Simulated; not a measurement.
The starting structures come from a database of crystals and need not be the phases stable at ambient conditions.

# Exchange in CrAgS2 (R3m, 4 atoms a cell, 17.2 Å³ an atom, lattice scaled by 0.98)

These are PBEsol (plane waves, PAW) values and carry that method's errors.

Cell vectors (Å): (1.730, 0.999, 6.647); (-1.730, 0.999, 6.647); (0.000, -1.997, 6.647).

Couplings at constrained moments on a 8×8×8 mesh. Fermi-Dirac width 0.1 eV. Tables hold the largest couplings alone.

The couplings belong to E = −Σ(i≠j) J_ij e_i·e_j (unit vectors, each pair twice).

Imposed reference state: ferromagnetic, moments Cr1 2.57 μB.

```json
[
 {"site": "Cr1", "partner": "Cr1", "distance (Å)": "3.46", "neighbours": "6", "J (meV)": "-0.10"},
 {"site": "Cr1", "partner": "Cr1", "distance (Å)": "5.99", "neighbours": "6", "J (meV)": "0.62"},
 {"site": "Cr1", "partner": "Cr1", "distance (Å)": "6.92", "neighbours": "6", "J (meV)": "-2.17"},
 {"site": "Cr1", "partner": "Cr1", "distance (Å)": "6.94", "neighbours": "6", "J (meV)": "-0.74"},
 {"site": "Cr1", "partner": "Cr1", "distance (Å)": "7.76", "neighbours": "6", "J (meV)": "-0.49"},
 {"site": "Cr1", "partner": "Cr1", "distance (Å)": "8.49", "neighbours": "12", "J (meV)": "0.10"}
]
```

Question: What follows for the magnetic order?

Answer: This order is not the lowest of its own couplings; among the points of the mesh they favour q = (0.375, -0.500, -0.375) (reciprocal vectors of this cell); the best wavevector may lie between mesh points.
